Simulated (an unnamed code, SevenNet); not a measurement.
AlB2-type NbB2: equilibrium lattice constant a by level of theory

No measured value is used here.

```
level (code)            value (Å)
---------------------  ----------
SevenNet-l3i5               3.121
LDA (unnamed code)           (withheld)
PBE (unnamed code)                3.110
PBEsol (unnamed code)             3.097
PBE-D4 (unnamed code)             3.092
rVV10 (unnamed code)              3.111
r²SCAN (unnamed code)        (withheld)
r²SCAN-D4 (unnamed code)          3.097
r²SCAN+rVV10 (unnamed code)  (withheld)
```

Complete the blanks.


- LDA (unnamed code), value (Å): 3.076
- r²SCAN (unnamed code), value (Å): 3.103
- r²SCAN+rVV10 (unnamed code), value (Å): 3.101

The unnamed code's density-functional and Hartree–Fock values are scalar-relativistic unless marked +SOC, with PAW data made under PBE.

Machine-learned potentials (SevenNet-l3i5) are trained on DFT data: a solid inside that data is no test of them.
